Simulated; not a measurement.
Worked calculations on one periodic cell of amorphous indium oxide (In$_{30}$O$_{45}$): In30O45, 75 atoms, volume 1031.0 Å³, made by a melt-quench on the CHGNet potential and relaxed with DFT. O atoms were pushed apart under 1.9 Å during the dynamics, to hinder bonds among them. It is a model cell: composition and starting density were chosen by hand, and all elements were melted together. Method: PBE, scalar-relativistic without spin-orbit coupling (plane waves to 420 eV, PAW). Sampling: a 2×2×2 Γ-centred mesh; Fermi-Dirac width 0.02 eV; no spin polarisation. Its volume was relaxed, its shape was free, and it stands at a mean pressure of 0.2 GPa with stress components up to 0.2 GPa; the relaxation ran on the zone centre alone. Its density went from a set 6.70 to 6.71 g/cm³. The cell is small and was quenched far faster than a real film, so it is one sample of the glass.

Total energies at the same level (extrapolated to zero smearing): the glass cell -193464.537 eV at 0.2 GPa; bixbyite In2O3, relaxed, -103187.0079 eV for 40 atoms.

**Question.** How much energy would crystallisation to that phase release at 0 K?

**Answer.** Per atom: -193464.537/75 − (-103187.0079/40) = -2579.5272 − (-2579.6752) = +0.1480 eV. A formula unit has 5 atoms, so this is 5 × 0.1480 = 0.740 eV, or 71 kJ/mol (1 eV = 96.485 kJ/mol). Read it as an upper bound for a slowly cooled glass; no measured value is set beside it.

**Question.** Count formal charges (In +3, O -2). What does the count lead one to expect at the Fermi level, and what does the calculation give?

**Answer.** 30 × (+3) + 45 × (-2) = 0. The charges balance, so the anion-derived valence states can be full and a gap can open. On this mesh the highest filled and lowest empty level lie 0.49 eV apart, the PBE gap of this cell.
